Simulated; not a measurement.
The parent structure is Au in the fcc (Cu type) structure (space group Fm-3m, No. 225; a = 4.0834 Å).

The other end (x = 1) is Cu in the fcc (Cu type) structure (space group Fm-3m, No. 225): 11.32 Å³/atom, gap zero.

Computed with PBEsol, no SOC.

Before the change:

The volume per atom is 17.02 Å³.

Perturbation: Cu replaces 75.0 % of the Au, ordered in a cell of 4 atoms (starting symmetry C2/m) and fully relaxed.

Starting cell:

```
CELL_PARAMETERS angstrom
      0.00000    -1.85384    -1.85384
     -1.85384    -1.85384     3.70767
     -3.70767     1.85384    -1.85384
ATOMIC_POSITIONS crystal
  Au 0.00000 0.00000 0.00000
  Cu 0.50000 0.00000 0.50000
  Cu 0.75000 0.50000 0.25000
  Cu 0.25000 0.50000 0.75000
```

Question: Predict the new volume per atom.

Answer: The volume per atom falls by 4.11 Å³, from 17.02 Å³ to 12.91 Å³.

These are small ordered cells, not random alloys; other orderings at the same x differ. Whether these cells are dynamically stable was not tested. The final runs are not spin-polarised.
